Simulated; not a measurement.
**TiO₂ (I4₁/amd, No. 141, 6 atoms in the cell; start mp-34688; metastable phase): smallest direct gap on the k points sampled by level of theory**

No measured value is used here.

```tsv
level (code)	value (eV)	cell (Å³/atom)
LDA	2.44	11.02
PBEsol	2.44	11.31
r²SCAN	2.87	11.40
r²SCAN+rVV10	2.87	11.32
dielectric-dependent PBEsol hybrid	3.77	11.31
HSE06	___	11.31
PBE0	___	11.31
r²SCAN0	5.09	11.31
```

### Question
Some entries are withheld; supply them.

### Answer

- HSE06, value (eV): 4.02
- PBE0, value (eV): 4.76

At these levels the smallest gap is indirect and lower: LDA 2.09, PBEsol 2.11, r²SCAN 2.53, r²SCAN+rVV10 2.51, dielectric-dependent PBEsol hybrid 3.40, HSE06 3.65, PBE0 4.39, r²SCAN0 4.71 eV. Computed values are for a static lattice.  The dielectric-dependent PBEsol hybrid took an exact-exchange fraction of 0.150 (1/ε∞ as computed). Values are at the PBEsol cell; LDA at the level's own equilibrium cell; r²SCAN at the level's own equilibrium cell; r²SCAN+rVV10 at the level's own relaxed cell. Cutoffs and k meshes differ between the levels. The program's density-functional and Hartree–Fock values are scalar-relativistic unless marked +SOC, with PAW data made under PBE.

A start named mp-… is a Materials Project structure, which need not be a measured phase.
